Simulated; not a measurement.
# InAs: element substitutions

The parent structure is InAs in the zinc blende structure (space group F-43m, No. 216; a = 6.0869 Å).

Each row replaces one element on all its sites; cell and atoms are relaxed.

All numbers come from PBEsol/PAW, without spin-orbit coupling.

```tsv
case	lattice parameter a	band gap
base	608.7 pm	zero
In → Ru	540.4 pm	zero
In → B	476.8 pm	?
As → Ru	591.0 pm	zero
As → Sb	?	zero
```

**Question.** Complete the table.

**Answer.** 
- In → B, band gap: 1.08 eV
- As → Sb, lattice parameter a: 651.9 pm

Spin-orbit coupling, missing from the scalar runs, can matter with Sb. Relaxations started from symmetric cells, and stability against distortions was not tested. As relaxed here, RuAs and InRu are hypothetical phases, not in the database extracts checked. All final runs are without spin polarisation. An odd electron count without spin: RuAs and InRu. Whether a small gap is open or closed can change with the level of theory.
